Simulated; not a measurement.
The decay constant κ of evanescent states in the gap governs leakage through a thin film.

Data:

```
AlAs
1.0
    4.01340     0.00000     0.00000
    0.00000     5.67580     0.00000
    2.00670    -2.83790     2.00670
Al As
1 1
Direct
  0.00000   0.00000   0.00000
  0.50000   0.75000   0.00000
```

The cell is taken as given.

Transport runs along the normal of the first two printed cell vectors, the (110) plane of the conventional cell.

No gap correction and no spin-orbit coupling; mid-gap is the computed energy nearest the middle.

**Question.** State the band gap and the smallest decay constant κ at mid-gap according to r2SCAN.

**Answer.** Gap 1.81 eV on a 14×14×14 mesh; κ = 0.133 1/Å, at the zone centre.
